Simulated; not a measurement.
Bi(001) slab, cut from rhombohedral Bi: Bi24, 6 atomic planes, area 73 Å², cell height 21.8 Å with vacuum; both faces free, started from the bulk cut, in-plane cell fixed at 1.004 times the relaxed lattice. Computed with PBE (plane waves, PAW). Mean temperature 296 K, 12.0 ps sampled after 10.8 ps of Langevin dynamics; k-points: 2x2x1 mesh shifted by half a step in the plane; no spin polarisation or spin-orbit coupling. So thin a slab has no true bulk in its middle, and the cell admits only reconstructions that fit it.

```
plane (from the bottom)  atoms  start height (Å)  mean height (Å)  spread of site heights (Å)  rms motion, normal (Å)  rms motion, in plane (Å)  in-plane shift from the start (Å)  coordination
-----------------------  -----  ----------------  ---------------  --------------------------  ----------------------  ------------------------  ---------------------------------  ------------
1                          Bi4             -4.89            -5.05                        0.00                    0.17                      0.19                               0.12           3.3
2                          Bi4             -3.26            -3.43                        0.00                    0.17                      0.19                               0.11           6.3
3                          Bi4             -0.82            -0.81                        0.01                    0.13                      0.14                               0.01           6.2
4                          Bi4              0.82             0.81                        0.01                    0.13                      0.14                               0.01           6.2
5                          Bi4              3.26             3.43                        0.01                    0.18                      0.18                               0.11           6.1
6                          Bi4              4.89             5.05                        0.00                    0.17                      0.18                               0.12           3.2
```

```json
{
  "outer_plane_spacing": "1.63 Å against 1.64 Å at the start (-1 %)",
  "in-plane diffusion": "none seen within 12.0 ps",
  "coordination_in_the_top_plane": "3-fold 78 %, 4-fold 20 %",
  "mean vibrational (phonon) frequency": "2.0 THz"
}
```

A denser in-plane k-mesh moves the forces of one frame by 0.05 eV/Å rms. The half-shifted 2x2 mesh breaks the threefold symmetry of this surface, so the in-plane shifts of the outer planes may come from the mesh and shouldn't be read as a reconstruction. Bonds are counted up to Bi-Bi 4.30 Å; heights count from the centre of mass.
